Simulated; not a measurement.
Output of an unnamed-code run (abridged):

```
WARN the atoms were moved onto the symmetric positions of the space group found under crystal.symmetry.tolerance 1.0e-5 (fractional …
WARN dft: RAYON_NUM_THREADS=1 ignored (pool sized by the plan → 1); use --threads N
Pseudopotentials: kind: paw
Pseudopotential: Sc, paw, valence charge 11
Crystal: 4 atoms, lattice volume = 92.943 Å³
Basis set: ecut = 420 eV, 1859 PW (Γ), exchange–correlation on 48×48×144 points (8 copies of the dense FFT grid, shifted against one another)
Bands: 27, of which v1, the nominal top of the filled ones, is band 22 counted from 1 (21 counted from 0)
Symmetry: 24 space group operations
Space group: P63/mmc (ITA 194), of the structure as read, at distance tolerance 4.5e-5 Å
k-points: 20 of 192
Initial density: superposition of atomic densities (chi_scale 0.1, normalization cell)
Initial wavefunctions: pseudopotential atomic-orbital guess
Eigensolver: davidson
Functional: x = pbe(κ = 0.804, μ = 0.2195149727645171), c = pbe(β = 0.06672455060314922)
SCF iter   1: F=—  HF=-8543.327816 eV  |F-HF|=—  |Δ(HF+E_count)|=         —  Δρ=2.21e-2  dr2=5.99e-1  ethr=3.10e-3  ⟨swp⟩=6.0  Hψ=2025  notcnv=0
all-band conjugate gradients solve this SCF's bands
preconditioner: auto → Kerker (q_TF=auto, 2.409 Å⁻¹)
SCF iter   2: F=—  HF=-8543.181584 eV  |F-HF|=—  |Δ(HF+E_count)|=   1.46e-1  Δρ=1.24e-2  dr2=2.02e-1  ethr=1.36e-3  ⟨swp⟩=2.3  Hψ=843  notcnv=0
SCF iter   3: F=—  HF=-8543.123995 eV  |F-HF|=—  |Δ(HF+E_count)|=   5.76e-2  Δρ=2.36e-3  dr2=4.01e-3  ethr=4.59e-4  ⟨swp⟩=3.1  Hψ=1040  notcnv=0
SCF iter   4: F=—  HF=-8543.124485 eV  |F-HF|=—  |Δ(HF+E_count)|=   4.90e-4  Δρ=5.18e-4  dr2=5.17e-4  ethr=9.12e-6  ⟨swp⟩=2.2  Hψ=737  notcnv=0
SCF iter   5: F=—  HF=-8543.124456 eV  |F-HF|=—  |Δ(HF+E_count)|=   2.89e-5  Δρ=1.41e-4  dr2=2.18e-5  ethr=1.18e-6  ⟨swp⟩=2.0  Hψ=628  notcnv=0
SCF iter   6: F=—  HF=-8543.124378 eV  |F-HF|=—  |Δ(HF+E_count)|=   7.77e-5  Δρ=2.65e-5  dr2=6.25e-7  ethr=4.95e-8  ⟨swp⟩=1.9  Hψ=613  notcnv=0
SCF iter   7: F=-8543.124378 eV  HF=-8543.124378 eV  |F-HF|=5.60e-10  |Δ(HF+E_count)|=   4.49e-8  Δρ=5.87e-6  dr2=3.07e-8  ethr=2.27e-10  ⟨swp⟩=6.3  Hψ=1872  notcnv=0
SCF 1 converged in 7 iterations: F = -8543.124378 eV  dr2 = 3.07e-8
SCF converged after 7 iterations
Free energy (F): -8543.124378 eV
Harris-Foulkes:  -8543.124378 eV  (|F-HF|=5.60e-10)
Internal energy: -8543.064263 eV  (E = F + TS)
E sigma→0 (E₀):  -8543.094321 eV
Entropy (-TS):   -0.060116 eV (-15.029 meV/atom)
Fermi energy:    9.852156 eV
--- Per-component energies (eV) ---
  E_band       = -644.987825
  E_kinetic    = 830.012047
  E_local      = -3292.971780  (includes V_loc(G=0)·N_el)
  E_nonlocal   = 574.104145
  E_hartree    = 1179.183348
  E_xc         = -342.151126
  E_vxc        = -420.433402  (∫ρ·V_xc dr)
  E_paw        = -3964.297232  (= ΣΔE_a)
  E_vpaw       = -694.063314  (= ΣTr[D̂ρ^β])
  E_aug_tail   = 0.000181  (compensation charges beyond the density's cutoff)
  E_ewald      = -3526.943846
  E_smearing   = -0.060116  (= −TS)
  E_closure    = 0.000000  (closes the sum)
  Σ components = -8543.124378   (vs F -8543.124378, Δ=0.00e0)
--- Forces (eV/Å), atoms counted from 1 ---
  atom   1  Sc    -0.00000000    -0.00000000     0.00000000
   [... zero for the other atoms too ...]
  max |Σ_I F_I| component: 1.85e-17 eV/Å
--- Stress (GPa, compression-positive) ---
        3.500764      -0.000000      -0.000000
       -0.000000       3.500764      -0.000000
       -0.000000      -0.000000       2.988278
  P = ⅓ Tr σ = 3.3299 GPa (33.299 kbar)
  The stress holds the Pulay correction. Without it, at fixed plane waves, as pw.x and ABINIT print it: P = 3.3245 GPa
--- Band table (eV; the first three rows and the last of 20) ---
  k-point 0: bands = ["-39.4283", "-39.3973", "-39.3761", "-39.3447", "-18.2936", "-18.0703", "-18.0265", "-17.8722", "-17.8722", "-17.8425", "-17.8425", "-17.8340", "-17.8340", "-17.8040", "-17.8040", "-17.7938", "4.5786", "6.1167", "6.1276", [...]
  k-point 1: bands = ["-39.4231", "-39.4094", "-39.3638", "-39.3500", "-18.2615", "-18.1735", "-17.9209", "-17.8677", "-17.8677", "-17.8556", "-17.8556", "-17.8282", "-17.8207", "-17.8207", "-17.8085", "-17.8085", "4.7672", "5.3083", "7.0461", [...]
  k-point 2: bands = ["-39.4187", "-39.3903", "-39.3691", "-39.3404", "-18.2694", "-18.0782", "-18.0400", "-17.9221", "-17.8887", "-17.8773", "-17.8703", "-17.8545", "-17.8544", "-17.8460", "-17.8115", "-17.8032", "4.9402", "6.4282", "6.4386", [...]
  k-point 19: bands = ["-39.3457", "-39.3451", "-39.3230", "-39.3224", "-18.1961", "-18.1928", "-18.1584", "-18.1488", "-18.0757", "-18.0676", "-18.0437", "-18.0058", "-17.9524", "-17.9321", "-17.9063", "-17.8832", "8.9410", "8.9789", "9.0821", [...]
```

The structure:

```
CELL_PARAMETERS angstrom
      3.21901     0.00000     0.00000
     -1.60950     2.78774     0.00000
      0.00000     0.00000    10.35717
ATOMIC_POSITIONS crystal
  Sc 0.00000 0.00000 0.00000
  Sc 0.00000 0.00000 0.50000
  Sc 0.33333 0.66667 0.25000
  Sc 0.66667 0.33333 0.75000
```

### Question
What input produced this log?

### Answer
Other spellings and defaults could give the same log, and not every line can be read from it. The input that was run (DFT, PBE, plane waves, PAW files):

Unnamed-code input:
```yaml
crystal:
  lattice:
    - [3.219005, 0.000000, 0.000000]
    - [-1.609502, 2.787739, 0.000000]
    - [0.000000, 0.000000, 10.357167]
  atoms:
    - { symbol: Sc, position_ang: [0.000000, 0.000000, 0.000000] }
    - { symbol: Sc, position_ang: [0.000000, 0.000000, 5.178584] }
    - { symbol: Sc, position_ang: [-0.000001, 1.858494, 2.589292] }
    - { symbol: Sc, position_ang: [1.609504, 0.929245, 7.767875] }
basis:
  ecutwfc: 420.0
kpoints:
  mp_grid:
    grid: [8, 8, 3]
hamiltonian:
  xc: pbe
  pseudopotentials:
    paw: { folder: ./paw }
    kind: paw
scf:
  occupations:
    method: fermi_dirac
    width: 0.05
output:
  forces: true
  eigenvalues: true
  stress: true
```

The starting cell was generated: these elements placed on a structure prototype, without a prior relaxation; it need not be a known phase or ordering of this composition. Its lattice was rescaled by a random factor within 2.5 % of one. With a pressure of about 3 GPa the cell is away from its equilibrium volume at this level. The unnamed code's pressure includes its estimate of the finite-basis (Pulay) stress.

The unnamed code is a quantum-chemistry and plane-wave program.
